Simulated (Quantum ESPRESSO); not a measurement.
Output of a Quantum ESPRESSO run (abridged):

```
     Message from routine setup:
     using ibrav=0 with symmetry is DISCOURAGED, use correct ibrav instead
     G-vector sticks info
     --------------------
     sticks:   dense  smooth     PW     G-vecs:    dense   smooth      PW
     Sum         789     643    211                85885    61699   11685

     bravais-lattice index     =            0
     lattice parameter (alat)  =       7.1206  a.u.
     unit-cell volume          =    1802.9407 (a.u.)^3
     number of atoms/cell      =            9
     number of atomic types    =            3
     number of electrons       =        48.00
     number of Kohn-Sham states=           29
     kinetic-energy cutoff     =      40.0000  Ry
     charge density cutoff     =     200.0000  Ry
     scf convergence threshold =      1.0E-11
     mixing beta               =       0.3000
     number of iterations used =            8  local-TF  mixing
     Exchange-correlation= SLA  PZ   NOGX NOGC
                           (   1   1   0   0   0   0   0)

     crystal axes: (cart. coord. in units of alat)
               a(1) = (   1.000000   0.000000   0.000000 )
               a(2) = (  -0.871431   0.991701   0.000000 )
               a(3) = (   0.000000   0.000000   5.035625 )

     reciprocal axes: (cart. coord. in units 2 pi/alat)
               b(1) = (  1.000000  0.878724 -0.000000 )
               b(2) = ( -0.000000  1.008369  0.000000 )
               b(3) = (  0.000000 -0.000000  0.198585 )

     ./ca_lda_v1.uspp.F.UPF
     Pseudo is Ultrasoft + core correction, Zval = 10.0
     Using radial grid of  845 points,  6 beta functions with:
     Q(r) pseudized with  8 coefficients,  rinner =    1.500   1.500   1.500
                                                       1.500   1.500

     ./h_lda_v1.4.uspp.F.UPF
     Pseudo is Ultrasoft, Zval =  1.0
     Using radial grid of  615 points,  2 beta functions with:
     Q(r) pseudized with  8 coefficients,  rinner =    0.700

     ./n_lda_v1.2.uspp.F.UPF
     Pseudo is Ultrasoft + core correction, Zval =  5.0
     Using radial grid of  729 points,  4 beta functions with:
     Q(r) pseudized with  8 coefficients,  rinner =    0.900   0.900   0.900

     atomic species   valence    mass     pseudopotential
     Ca               10.00    40.07800     Ca( 1.00)
     H                 1.00     1.00800     H ( 1.00)
     N                 5.00    14.00700     N ( 1.00)

      2 Sym. Ops. (no inversion) found

   Cartesian axes

     site n.     atom                  positions (alat units)
         1        Ca     tau(   1) = (   0.0701989   0.9404099   1.8577225  )
         2        Ca     tau(   2) = (   0.5059147   0.4445596   2.5178123  )
         3        Ca     tau(   3) = (   0.0701989   0.9404099   3.1779021  )
         4        H      tau(   4) = (   0.4063524   0.3570717   1.8577225  )
         5        H      tau(   5) = (  -0.0293634   0.8529220   2.5178123  )
         6        H      tau(   6) = (   0.4063524   0.3570717   3.1779021  )
         7        N      tau(   7) = (  -0.3887109   0.5371546   1.8577225  )
         8        N      tau(   8) = (   0.0470049   0.0413043   2.5178123  )
         9        N      tau(   9) = (  -0.3887109   0.5371546   3.1779021  )

     number of k points=    10  Fermi-Dirac smearing, width (Ry)=  0.0037
                       cart. coord. in units 2pi/alat
        k(    1) = (   0.0000000   0.0000000   0.0000000), wk =   0.1250000
        k(    2) = (  -0.0000000   0.2520922   0.0000000), wk =   0.2500000
        k(    3) = (   0.0000000  -0.5041844   0.0000000), wk =   0.1250000
        k(    4) = (   0.2500000   0.2196811   0.0000000), wk =   0.2500000
        k(    5) = (   0.2500000   0.4717733   0.0000000), wk =   0.2500000
        k(    6) = (   0.2500000  -0.2845033   0.0000000), wk =   0.2500000
        k(    7) = (   0.2500000  -0.0324111   0.0000000), wk =   0.2500000
        k(    8) = (  -0.5000000  -0.4393622   0.0000000), wk =   0.1250000
        k(    9) = (  -0.5000000  -0.1872700   0.0000000), wk =   0.2500000
        k(   10) = (  -0.5000000  -0.9435466   0.0000000), wk =   0.1250000

     Dense  grid:    85885 G-vectors     FFT dimensions: (  36,  45, 162)

     Smooth grid:    61699 G-vectors     FFT dimensions: (  30,  40, 150)

     Initial potential from superposition of free atoms

     starting charge      47.9858, renormalised to      48.0000

     negative rho (up, down):  7.628E-05 0.000E+00

     Self-consistent Calculation

     iteration #  1     ecut=    40.00 Ry     beta= 0.30
     Davidson diagonalization with overlap
     ethr =  1.00E-02,  avg # of iterations =  2.5

     total energy              =    -289.30726502 Ry
     estimated scf accuracy    <       2.63489244 Ry

     iteration #  2     ecut=    40.00 Ry     beta= 0.30
     Davidson diagonalization with overlap
     ethr =  5.49E-03,  avg # of iterations =  1.0

     total energy              =    -288.93942347 Ry
     estimated scf accuracy    <       1.18862229 Ry

     iteration #  3     ecut=    40.00 Ry     beta= 0.30
     Davidson diagonalization with overlap
     ethr =  2.48E-03,  avg # of iterations =  2.0

     total energy              =    -289.12407810 Ry
     estimated scf accuracy    <       0.20989819 Ry

   [... 24 blocks of this kind left out ...]

     iteration # 28     ecut=    40.00 Ry     beta= 0.30
     Davidson diagonalization with overlap
     ethr =  1.00E-13,  avg # of iterations =  2.0

     negative rho (up, down):  2.325E-04 0.000E+00

     total energy              =    -289.08624853 Ry
     estimated scf accuracy    <          1.4E-11 Ry

     iteration # 29     ecut=    40.00 Ry     beta= 0.30
     Davidson diagonalization with overlap
     ethr =  1.00E-13,  avg # of iterations =  2.0

     negative rho (up, down):  2.326E-04 0.000E+00

     End of self-consistent calculation

          k = 0.0000 0.0000 0.0000 (  7703 PWs)   bands (ev):

   -38.9238 -38.9228 -38.3419 -20.3299 -20.3225 -20.1869 -20.1800 -20.0911
   -20.0819 -19.6981 -19.6612 -19.5830 -13.7550 -13.3410 -13.2911  -3.6529
    -3.3683  -3.3177  -1.5274  -1.0278  -0.8314  -0.3940  -0.3660  -0.0109
     2.0321   2.7848   3.4115   3.4444   3.6791

          k =-0.0000 0.2521 0.0000 (  7702 PWs)   bands (ev):

   -38.9181 -38.9174 -38.3367 -20.3538 -20.3366 -20.2553 -20.2411 -20.1151
   -20.1124 -19.7682 -19.6360 -19.6096 -13.5010 -13.1586 -13.0802  -4.1902
    -3.9467  -3.8711  -1.5487  -1.3629  -0.8008  -0.7639  -0.5268  -0.3187
     3.0057   3.2546   3.7175   3.9386   4.1096

   [... 8 blocks of this kind left out ...]

     the Fermi energy is     1.0191 ev

!    total energy              =    -289.08624853 Ry
     estimated scf accuracy    <          9.7E-13 Ry
     smearing contrib. (-TS)   =      -0.00000000 Ry
     internal energy E=F+TS    =    -289.08624853 Ry

     The total energy is F=E-TS. E is the sum of the following terms:
     one-electron contribution =   -1417.47212983 Ry
     hartree contribution      =     714.46636399 Ry
     xc contribution           =     -53.39945525 Ry
     ewald contribution        =     467.31897256 Ry

     convergence has been achieved in  29 iterations

     negative rho (up, down):  2.326E-04 0.000E+00

     Forces acting on atoms (cartesian axes, Ry/au):

     atom    1 type  1   force =    -0.01425458   -0.01252475    0.01122142
     atom    2 type  1   force =    -0.00322546   -0.00283501    0.00000000
     atom    3 type  1   force =    -0.01425458   -0.01252475   -0.01122142
     atom    4 type  2   force =    -0.01748901   -0.01536866   -0.00855349
     atom    5 type  2   force =    -0.02179630   -0.01915410    0.00000000
     atom    6 type  2   force =    -0.01748901   -0.01536866    0.00855349
     atom    7 type  3   force =     0.03481776    0.03059443    0.01768145
     atom    8 type  3   force =     0.01887341    0.01658707    0.00000000
     atom    9 type  3   force =     0.03481776    0.03059443   -0.01768145

     Total force =     0.092822     Total SCF correction =     0.000001

     negative rho (up, down):  2.326E-04 0.000E+00
          total   stress  (Ry/bohr**3)                   (kbar)     P=      -25.28
  -0.00019472   0.00007040   0.00000000          -28.64       10.36        0.00
   0.00007040  -0.00021297   0.00000000           10.36      -31.33        0.00
   0.00000000   0.00000000  -0.00010781            0.00        0.00      -15.86

   JOB DONE.
```

What input produced this log?

Other spellings and defaults could give the same log, and not every line can be read from it. The input that was run (DFT, LDA (PZ), plane waves, GBRV 1.5 ultrasoft (LDA) pseudopotentials):

```fortran
&control
  calculation = 'scf'
  prefix = 'cahn'
  outdir = './tmp'
  pseudo_dir = './'
  tprnfor = .true.
  tstress = .true.
/
&system
  ibrav = 0
  celldm(1) = 7.1205876999
  nat = 9
  ntyp = 3
  ecutwfc = 40
  ecutrho = 200
  occupations = 'smearing'
  smearing = 'fd'
  degauss = 0.0036749
/
&electrons
  conv_thr = 1.0e-11
  mixing_beta = 0.3
  mixing_mode = 'local-TF'
/
ATOMIC_SPECIES
Ca    40.0780  ca_lda_v1.uspp.F.UPF
H      1.0080  h_lda_v1.4.uspp.F.UPF
N     14.0070  n_lda_v1.2.uspp.F.UPF
CELL_PARAMETERS alat
   1.0000000000     0.0000000328     0.0000000000
  -0.8714314941     0.9917005971     0.0000000000
   0.0000000000     0.0000000000     5.0356245823
ATOMIC_POSITIONS crystal
Ca    0.8965600000    0.9482800000    0.3689160000
Ca    0.8965600000    0.4482800000    0.5000000000
Ca    0.8965600000    0.9482800000    0.6310840000
H     0.7201200000    0.3600600000    0.3689160000
H     0.7201200000    0.8600600000    0.5000000000
H     0.7201200000    0.3600600000    0.6310840000
N     0.0833000000    0.5416500000    0.3689160000
N     0.0833000000    0.0416500000    0.5000000000
N     0.0833000000    0.5416500000    0.6310840000
K_POINTS automatic
4 4 1  0 0 0
```

The starting cell comes from a database of computed structures (which also holds hypothetical and non-ambient phases and stackings), without a prior relaxation at this level. The slab is cut from that crystal, and its faces are unrelaxed. Its lattice was rescaled by up to half a per cent. Spin polarisation is off, though cut faces can carry moments; a gap of a slab can lie between surface states. Forces in this geometry exceed 1 eV/Å.
